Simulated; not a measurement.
## ScCo: pressure series

Base system: ScCo in the CsCl type structure (space group Pm-3m, No. 221; a = 3.0716 Å; non-magnetic).

Cell and atoms are relaxed at each pressure.

Computed with PBEsol, no spin-orbit coupling.

| P (GPa) | V (Å³/atom) |
|---|---|
| -1.99 | 14.716 |
| -0.99 | 14.600 |
| 0.30 | 14.457 |
| 0.70 | 14.415 |
| 1.49 | 14.331 |
| 2.99 | 14.181 |
| 4.99 | 13.991 |
| 7.48 | 13.771 |
| 9.98 | 13.566 |

Task: Fit a third-order Birch–Murnaghan equation of state.

Result: Least squares on P(V) = (3B₀/2)[(V₀/V)^(7/3) − (V₀/V)^(5/3)]·[1 + (3/4)(B₀′ − 4)((V₀/V)^(2/3) − 1)] gives V₀ = 14.49 Å³/atom, B₀ = 133 GPa and B₀′ = 4.0.

Load acts through the strain it causes; cell and atoms are relaxed under it. No phonon test of stability was made. Competing high-pressure phases were not computed. Seeded moments were not kept for the base. The final runs are not spin-polarised.
